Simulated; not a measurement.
# (Hf,Ta)O(O,N): Hf7TaNO15

A 48-atom cell of (Hf,Ta)O(O,N) started in the baddeleyite structure, site fractions Hf 0.875, Ta 0.125, O 0.875, N 0.125, short-range order +0.02 among the nearest mixed sites of the first mixed sublattice (0 is random, a negative value favours unlike neighbours), space group P1 at the end.

The mixing enthalpy is taken against the end members in the baddeleyite type (which need not be the stable form of every end member), relaxed in the same cell and mesh.

These are PBE (plane waves to 420 eV, PAW) values and carry that method's errors. Scalar-relativistic, without spin–orbit coupling; the runs are not spin-polarised; PBE gaps are too small against experiment. Its k-point mesh 3×3×3, Fermi–Dirac width 0.01 eV.

- volume per atom = 11.73 Å³
- Hf–O bonds (within 1.22 times the sum of covalent radii) = 2.166 Å on average, from 2.031 to 2.349 (91)
- O–Ta bonds (within 1.22 times the sum of covalent radii) = 2.105 Å on average, from 1.944 to 2.309 (13)
- Hf–N bonds (within 1.22 times the sum of covalent radii) = 2.182 Å on average, from 2.110 to 2.269 (7)
- N–Ta bonds (within 1.22 times the sum of covalent radii) = 1.970 Å on average, from 1.970 to 1.970 (1)
- mixing enthalpy per site of the first mixed sublattice = 85 meV
- departure of the mean lattice parameter from Vegard's line = under 0.15 %, inside the noise of the relaxations
- PBE gap over the mesh and listed points off it = 3.22 eV

```xyz
48
Lattice="4.2538 5.1910 5.2555 -4.2517 5.1998 -5.2660 -6.0359 5.1889 5.2682" Properties=species:S:1:pos:R:3 pbc="T T T"
Hf    -4.3717     7.5633     3.7149
Hf    -3.4898     7.5592    -1.5471
Hf     0.8284     7.5399     3.7825
Ta    -4.3557    12.8237     3.7733
Hf    -1.6877     8.0129     1.5280
Hf    -2.5613     7.9979     6.7947
Hf    -6.8387     8.0408     1.5063
Hf    -1.6778     2.7890     1.4999
Hf    -2.1217    10.1391     4.1543
Hf     2.9726     5.0329     4.2250
Hf    -1.2307     4.9972    -1.1177
Hf    -2.1555     4.9314     4.1650
Hf    -3.9111     5.4171     1.1000
Hf    -9.0286    10.5717     1.0695
Ta    -4.7922    10.6187     6.3777
Hf    -3.8966    10.6544     1.0690
O     -3.7506     9.0815     5.1470
O     -2.8210     9.0079    -0.1301
O     -2.7661     3.9136    -0.1179
N     -8.0049     8.9666    -0.1645
O     -2.3079     6.5164     0.1187
O     -3.2232     6.5517     5.3776
O     -3.2684    11.6340     5.4267
N      1.9320     6.5212     5.3735
O     -2.7888     6.4367     2.7331
O     -7.8974    11.6667     2.7547
O     -3.6884    11.6230     7.9474
O     -2.8190    11.7206     2.8489
O     -3.2324     9.1477     2.5025
O      1.8782     3.9990     2.4614
O     -2.3630     3.9469    -2.7272
O     -3.3106     3.8856     2.4897
O     -5.1160     6.9078     1.8184
O     -4.1959     6.9048    -3.4460
O      0.0638     6.8093     1.8046
O     -5.1017    12.1168     1.8674
O     -0.9150     8.6556     3.4220
O     -1.7941     8.6173     8.7198
O     -6.0597     8.7101     3.4194
O     -0.9129     3.4983     3.4066
O     -0.4696     9.4714     0.8023
O     -1.3731     9.4814     6.0461
O     -5.6223     9.5002     0.7836
O     -0.3728     4.3338     0.7845
O     -5.5527     6.0696     4.4451
O     -4.6735     6.0885    -0.7976
O     -0.4677     6.1118     4.4663
O     -5.4971    11.3288     4.5055
```
